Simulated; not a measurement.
(MgO)9/(ZnO)11 wurtzite (0001) superlattice on GaN (MgO held in this type, which need not be the stable form)

A (0001) superlattice of 9 layers of MgO and 11 of ZnO (both in the wurtzite type), in-plane lattice that of GaN; the cell holds Mg9O20Zn11 (MgO held in this type, which need not be the stable form). Offsets are the edge of ZnO less that of MgO.

Levels used, each named beside its values: PBE (plane waves to 420 eV, PAW); HSE06 (plane waves to 420 eV, PAW). Geometries and values that name no level are of the first. No spin–orbit coupling; PBE gaps are too small against experiment. Its k-point mesh 9×9×1, Fermi–Dirac width 0.01 eV. HSE06 ran on meshes of its own (9×9×4); its edges and gaps are taken over the mesh and over extra points off it, mostly where PBE has its edges.

The period is 53.38 Å and the in-plane lattice vector comes out as 3.218 Å. The strain of bulk ZnO held on this lattice, in plane and along the normal is -1.87 %, then +1.69 %, the PBE gap of the superlattice over the mesh and listed points off it is 0.69 eV and the slope of the mean potential energy in MgO is +2.7 MV/cm × e. The slope of the mean potential energy in ZnO is -2.0 MV/cm × e and the valence offset, ZnO less MgO (PBE) is +1.25 eV. The valence offset, ZnO less MgO (HSE06 edges on the PBE line-up) comes out as +1.23 eV and the conduction offset, ZnO less MgO (HSE06 edges on the PBE line-up) comes out as -1.74 eV. The alignment (HSE06 edges on the PBE line-up) comes out as type I (straddling).

```xyz
40
Lattice="3.2181 0.0000 0.0000 -1.6091 2.7870 0.0000 0.0000 0.0000 53.3751" Properties=species:S:1:pos:R:3 pbc="T T T"
Mg     0.0000     1.8580    -0.1235
O      0.0000     1.8580     1.8674
Mg     1.6091     0.9290     2.5230
O      1.6091     0.9290     4.5124
Mg     0.0000     1.8580     5.1677
O      0.0000     1.8580     7.1571
Mg     1.6091     0.9290     7.8124
O      1.6091     0.9290     9.8019
Mg     0.0000     1.8580    10.4573
O      0.0000     1.8580    12.4468
Mg     1.6091     0.9290    13.1022
O      1.6091     0.9290    15.0918
Mg     0.0000     1.8580    15.7472
O      0.0000     1.8580    17.7367
Mg     1.6091     0.9290    18.3922
O      1.6091     0.9290    20.3819
Mg     0.0000     1.8580    21.0405
O      0.0000     1.8580    23.0342
Zn     1.6091     0.9290    23.7393
O      1.6091     0.9290    25.7385
Zn     0.0000     1.8580    26.4266
O      0.0000     1.8580    28.4271
Zn     1.6091     0.9290    29.1156
O      1.6091     0.9290    31.1162
Zn     0.0000     1.8580    31.8048
O      0.0000     1.8580    33.8054
Zn     1.6091     0.9290    34.4940
O      1.6091     0.9290    36.4948
Zn     0.0000     1.8580    37.1833
O      0.0000     1.8580    39.1841
Zn     1.6091     0.9290    39.8726
O      1.6091     0.9290    41.8735
Zn     0.0000     1.8580    42.5619
O      0.0000     1.8580    44.5630
Zn     1.6091     0.9290    45.2513
O      1.6091     0.9290    47.2527
Zn     0.0000     1.8580    47.9403
O      0.0000     1.8580    49.9419
Zn     1.6091     0.9290    50.6334
O      1.6091     0.9290    52.6289
```
